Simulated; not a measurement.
Subject: the energy of the reaction as written. Reaction: 2 cell B → cell A. A negative value means that the right-hand side lies lower.

Cell A: a slab of Mo (bcc, Im-3m) cut along (100), 18 atoms, square cell of 4.47 Å (20.0 Å²), symmetry Pmma, 12.4 Å thick under 16 Å of vacuum, in-plane vectors held at the crystal's; planes from bottom to top: Mo2 × 9; all atoms within 0.5 Å of the crystal's sites, but the outermost ones are shifted sideways in alternating directions, a c(2×2) reconstruction; spin state with PBE: run without spin, k-point mesh 10×10×1.
```
CELL_PARAMETERS angstrom
      4.47049     0.00000     0.00000
      0.00000     4.47049     0.00000
      0.00000     0.00000    28.64446
ATOMIC_POSITIONS crystal
  Mo 0.05196 0.00000 0.28335
  Mo 0.50440 0.00000 0.33389
  Mo 0.00071 0.00000 0.38967
  Mo 0.50009 0.00000 0.44491
  Mo 0.00104 0.00000 0.50000
  Mo 0.50007 0.00000 0.55509
  Mo 0.00072 0.00000 0.61034
  Mo 0.50439 0.00000 0.66611
  Mo 0.05202 0.00000 0.71666
  Mo 0.44804 0.50000 0.28335
  Mo 0.99560 0.50000 0.33389
  Mo 0.49929 0.50000 0.38967
  Mo 0.99991 0.50000 0.44491
  Mo 0.49896 0.50000 0.50000
  Mo 0.99993 0.50000 0.55509
  Mo 0.49928 0.50000 0.61034
  Mo 0.99561 0.50000 0.66611
  Mo 0.44798 0.50000 0.71666
```

Cell B: a slab of Mo (bcc, Im-3m) cut along (100), 9 atoms, square cell of 3.16 Å (10.0 Å²), symmetry P4/mmm, 12.3 Å thick under 16 Å of vacuum, in-plane vectors held at the crystal's; planes from bottom to top: Mo × 9; relaxed only along the normal, with one atom per plane, so no reconstruction; spin state with PBE: run without spin, k-point mesh 15×15×1.
```yaml
crystal:
  lattice:
    - [3.16112, 0.00000, 0.00000]
    - [0.00000, 3.16112, 0.00000]
    - [0.00000, 0.00000, 28.64446]
  atoms:
    - { symbol: Mo, position: [0.00000, 0.00000, 0.28492] }
    - { symbol: Mo, position: [0.50000, 0.50000, 0.33320] }
    - { symbol: Mo, position: [0.00000, 0.00000, 0.39005] }
    - { symbol: Mo, position: [0.50000, 0.50000, 0.44487] }
    - { symbol: Mo, position: [0.00000, 0.00000, 0.50000] }
    - { symbol: Mo, position: [0.50000, 0.50000, 0.55513] }
    - { symbol: Mo, position: [0.00000, 0.00000, 0.60995] }
    - { symbol: Mo, position: [0.50000, 0.50000, 0.66680] }
    - { symbol: Mo, position: [0.00000, 0.00000, 0.71508] }
```

All numbers come from an electronic-structure code, plane waves with PAW, its PAW set soft_1, cutoff 420 eV, 500 eV for r2SCAN. The structures are at rest with PBE, within the held lattices; other levels are single points on them. Neutral cells; Fermi-Dirac smearing of at most 0.10 eV in the solids, energies taken to zero width. The lattices are those relaxed with PBE, so at other levels the solids can be strained, which adds to the spread. A dispersion term (D3(BJ), or D4 for r2SCAN) was computed beside these levels and is taken off wherever the name lacks it. Nuclei at rest; no vibrational terms. No structure search was made; lower ones may exist. No correction for cell size. The cells' k-point meshes differ in density, so the last digit is unsettled.

Levels: PBE, LDA, PBEsol, RPBE, r2SCAN, r2SCAN+D4.

Problem. At which levels does the right-hand side lie lower? Values within 0.10 eV of zero count as too close to call.

Solution. too close to call: PBE (-0.10), LDA (-0.05), PBEsol (-0.07); downhill: RPBE (-0.12), r2SCAN (-0.20), r2SCAN+D4 (-0.20) (values in eV; within 0.10 eV of zero counts as too close to call). The levels span 0.15 eV, from r2SCAN (-0.20) to LDA (-0.05).
